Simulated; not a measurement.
Take GaSe (space group R3m, No. 160; a = 3.772 Å, c = 23.795 Å (hexagonal axes); a cell from a computed database, its experimental status unchecked; layered, stacked along the Cartesian z axis) as the base.

Calculations: Kohn–Sham DFT with the PBE-D3(BJ) functional, run with PAW and 420 eV plane waves, no SOC, earlier PAW set.

For the base:

| Property | Value |
|---|---|
| Width of the top valence band | 2.31 eV |

One thing is altered: the cell is scaled by 1.0370 in all directions; the atoms relax in the strained cell.

Problem. What happens to the energy relative to the base and width of the top valence band?

Solution. The energy grows by 28 meV/atom; the width of the top valence band falls by 0.31 eV to 2.00 eV.

The levels and masses belong to the bands next to the band gap. Whether these cells are dynamically stable was not tested.
